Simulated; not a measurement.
Consider the following.

```yaml
crystal:
  lattice:
    - [4.05736, 0.00000, 0.00000]
    - [0.00000, 8.11243, 0.00000]
    - [0.00000, 0.00000, 5.73689]
  atoms:
    - { symbol: As, position: [0.50000, 0.87410, 0.25067] }
    - { symbol: As, position: [0.00000, 0.12590, 0.75067] }
    - { symbol: As, position: [0.50000, 0.37566, 0.24911] }
    - { symbol: As, position: [0.00000, 0.62434, 0.74911] }
    - { symbol: Ga, position: [0.00000, 0.87519, 0.99967] }
    - { symbol: Ga, position: [0.50000, 0.12481, 0.49967] }
    - { symbol: Al, position: [0.00000, 0.37544, 0.00055] }
    - { symbol: Al, position: [0.50000, 0.62456, 0.50055] }
```

No spin polarisation.

Calculations: unnamed code, PBE, PAW, cutoff 420 eV, spin-orbit coupling left out, earlier PAW set. Γ-centred 8×4×6 mesh, Fermi–Dirac width 0.05 eV.

Question: Predict the gap character (in this cell's own zone, which can be folded).

Answer: Direct at Γ.

Question: Predict the band gap.

Answer: 0.94 eV.

Question: What electron mass does the calculation give?

Answer: 0.058 mₑ along a, 0.061 mₑ along b, 0.062 mₑ along c (at Γ).

Each cell is one ordered arrangement of few atoms, which overstates ordering effects compared with a random alloy. Masses are band curvatures over ±0.01 Å⁻¹ around the edge. Whether these cells are dynamically stable was not tested. The cell was made from GaAs by this change: x(Al) = 0.5, 8 atoms, Pmn2_1.
